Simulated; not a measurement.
## 4 layers of InS, started at antiparallel, no shift (facing atoms over hollows or bridges; InS a predicted or substrate-bound sheet, here free)

Level of theory: PBE+D3(BJ) (plane waves to 420 eV, PAW). No spin–orbit coupling; PBE gaps are too small against experiment. Its k-point mesh 9×9×1, Fermi–Dirac width 0.01 eV. A dipole correction is on.

* **gap between facing atomic planes**: 2.94, 2.94, 2.94 Å
* **step of the vacuum level across the stack (top less bottom)**: 0.00 eV
* **PBE gap over the mesh and listed points off it**: 1.10 eV, direct
* **valence and conduction edges under the vacuum level of the lower face**: 5.94 and 4.84 eV

```xyz
16
Lattice="3.8734 0.0000 0.0000 -1.9367 3.3545 0.0000 0.0000 0.0000 48.1000" Properties=species:S:1:pos:R:3 pbc="T T T"
S      1.9367     1.1182     9.2916
In     0.0000     2.2363    10.4860
In     0.0000     2.2363    13.2839
S      1.9367     1.1182    14.4712
S      0.0000     2.2363    17.4094
In     1.9367     1.1182    18.5963
In     1.9367     1.1182    21.3929
S      0.0000     2.2363    22.5801
S      1.9367     1.1182    25.5199
In     0.0000     2.2363    26.7071
In     0.0000     2.2363    29.5037
S      1.9367     1.1182    30.6906
S      0.0000     2.2363    33.6288
In     1.9367     1.1182    34.8161
In     1.9367     1.1182    37.6140
S      0.0000     2.2363    38.8084
```
